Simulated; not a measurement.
**AlN, thickness series**

Take AlN in the zinc blende structure (space group F-43m, No. 216; a = 4.403 Å) as the base. Axes: x, y, z lie along the cube axes.

Free-standing slabs (2 atom(s) a layer) normal to [110] with 15 Å of vacuum; in-plane cell held at bulk.

All numbers come from PBE (plane waves to 420 eV, PAW, scalar-relativistic without spin-orbit coupling), earlier PAW set.

Base values:

```
Property              Result
-------------------  -------
Smallest direct gap  3.98 eV
```

Q: The aim is a smallest direct gap between 2.00 eV and 2.17 eV. Which of these changes reaches it?
A. 5 layers
B. 1 layer
C. 3 layers
D. 6 layers

A: C, 3 layers. It gives 2.12 eV; 5 layers gives 2.68 eV; 6 layers gives 2.86 eV; 1 layer gives 2.55 eV. Changes not listed may reach it too

Whether these cells are dynamically stable was not tested. This is not the structure that AlN has at room temperature and ambient pressure.

The program is a quantum-chemistry and plane-wave code.
